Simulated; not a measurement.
Start from Zr in the hcp (Mg type) structure (space group P6_3/mmc, No. 194; a = 3.2308 Å, c = 5.1793 Å; relaxed with 0.1 eV smearing). Axes: x lies along a and z along c of the hexagonal cell.

Computed with PBE, PAW, 420 eV (no spin-orbit coupling), earlier PAW set.

Before the change:

* **Shortest interatomic distance**: 3.191 Å

Perturbation: the symmetric strain tensor [-0.0011 0.0131 -0.0033; 0.0131 -0.0012 0.0036; -0.0033 0.0036 0.0046]; the atoms relax in the strained cell.

Question: Predict the new energy relative to the base and shortest interatomic distance.

Answer: The energy grows by 2.0 meV/atom; the shortest interatomic distance decreases by 0.0129 Å, from 3.191 Å to 3.179 Å.

Whether these cells are dynamically stable was not tested. All final runs are without spin polarisation.
